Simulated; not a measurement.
## KF under a change: biaxial strain −2.50 %, plane normal [111], relaxed out of plane

Take KF in the rock salt structure (space group Fm-3m, No. 225; a = 5.4207 Å) as the base. Axes: x, y, z lie along the cube axes.

Modification: biaxial strain −2.50 %, plane normal [111], relaxed out of plane (Cartesian); in-plane vectors clamped, the third vector and the atoms free.

All numbers come from PBE (plane waves to 420 eV, PAW, no spin-orbit coupling). Settings: 11×11×11 k-points, 0.05 eV Fermi–Dirac smearing.

* **Volume per atom**: 19.32 Å³ (base 19.91 Å³)
* **Shortest interatomic distance**: 268.5 pm (base 271.0 pm)
* **Energy relative to the base (free energy F)**: +4.1 meV/atom
* **Band gap**: 6.09 eV (base 5.96 eV)
* **Gap character**: direct at Γ (base direct at Γ)
* **Electron mass**: 0.55 mₑ (at Γ) (base 0.55 mₑ (at Γ))
* **Valence-band top at Γ (three highest levels, from the VBM)**: 0.00, 0.00, -0.05 eV (base 0.00, 0.00, 0.00 eV)
* **Out-of-plane strain**: +2.07 %
* **Ratio −ε⊥/ε∥**: 0.83

Final structure (turned so that z lies along the plane normal):

```xyz
2
Lattice="3.7372 0.0000 0.0000 1.8686 3.2365 0.0000 1.8686 -1.0788 3.1945" Properties=species:S:1:pos:R:3 pbc="T T T"
K      0.0000     0.0000     0.0000
F      1.8686     1.0788     1.5973
```

Cost of the whole job for the changed cell (relaxation, final SCF and bands): around 19 core-seconds (rough).

Effective masses come from finite differences of ±0.01 Å⁻¹. No phonon test of stability was made. Labels are those of the standard path for the cell's own space group.

The program is an electronic-structure code.
